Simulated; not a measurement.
**Na, pressure series**

Start from Na in the bcc (W type) structure (space group Im-3m, No. 229; a = 4.171 Å).

Cell and atoms are relaxed at each pressure.

Levels (PAW): PBEsol (420 eV, scalar-relativistic without spin-orbit coupling); r2SCAN (500 eV, no spin-orbit coupling); PBEsol+SOC (420 eV, spin-orbit coupling included).

Pressures by level, all at the geometries relaxed with PBEsol:

```csv
case,PBEsol,r2SCAN,PBEsol+SOC
base,0.0 GPa,0.3 GPa,0.0 GPa
pressure −1 GPa,-1.0 GPa,-0.8 GPa,-1.0 GPa
pressure 0.9 GPa,0.9 GPa,1.3 GPa,0.9 GPa
pressure 2.1 GPa,2.1 GPa,2.6 GPa,2.1 GPa
pressure 9 GPa,9.0 GPa,10.0 GPa,9.0 GPa
pressure 15 GPa,15.0 GPa,16.4 GPa,15.0 GPa
pressure 22.5 GPa,22.5 GPa,24.3 GPa,22.5 GPa
pressure 30 GPa,30.0 GPa,32.1 GPa,30.0 GPa
```

Single points use the geometry relaxed with PBEsol. Their cutoffs differ, which shifts pressures a little. Differences between runs with and without spin-orbit coupling are approximate. Load acts through the strain it causes; cell and atoms are relaxed under it. No symmetry-breaking start was tried, so stability is untested. No other phases were tried; the real material may already have changed phase under such loads.
